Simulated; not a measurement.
# Thickness series in CuI

The reference is CuI in the zinc blende structure (space group F-43m, No. 216; a = 6.079 Å). Axes: x, y, z lie along the cube axes.

Free-standing slabs (2 atom(s) a layer) normal to [110] with 15 Å of vacuum; in-plane cell held at bulk.

Levels (PAW): PBE (420 eV, no spin-orbit coupling); r2SCAN (500 eV, scalar-relativistic without spin-orbit coupling).

The base cell above is that of PBE; each level relaxes its own structures.

```json
[
 {"case": "1 layer", "shift of the gap caused by the change, PBE": "+1.26 eV", "shift of the gap caused by the change, r2SCAN": "+1.05 eV"},
 {"case": "2 layers", "shift of the gap caused by the change, PBE": "+0.81 eV", "shift of the gap caused by the change, r2SCAN": "___"},
 {"case": "3 layers", "shift of the gap caused by the change, PBE": "+0.03 eV", "shift of the gap caused by the change, r2SCAN": "-0.43 eV"},
 {"case": "4 layers", "shift of the gap caused by the change, PBE": "+0.52 eV", "shift of the gap caused by the change, r2SCAN": "+0.46 eV"},
 {"case": "5 layers", "shift of the gap caused by the change, PBE": "+0.43 eV", "shift of the gap caused by the change, r2SCAN": "___"},
 {"case": "6 layers", "shift of the gap caused by the change, PBE": "+0.36 eV", "shift of the gap caused by the change, r2SCAN": "___"},
 {"case": "7 layers", "shift of the gap caused by the change, PBE": "+0.31 eV", "shift of the gap caused by the change, r2SCAN": "+0.26 eV"}
]
```

Problem. Complete the table.

Solution. 
- 2 layers, shift of the gap caused by the change, r2SCAN: +0.68 eV
- 5 layers, shift of the gap caused by the change, r2SCAN: +0.36 eV
- 6 layers, shift of the gap caused by the change, r2SCAN: +0.32 eV

PBE lies above r2SCAN in every row, by up to 0.46 eV. They put the cases in the same order. The 3-layer slab breaks the trend with thickness, and it relaxed to a different structure: Cu atoms of its two outer layers bond across the middle one (2.54 Å in r2SCAN), so its shift is not one of thickness alone.

Spin-orbit coupling, missing from the scalar runs, can matter with I. Stability against distortions was not tested. All final runs are without spin polarisation.
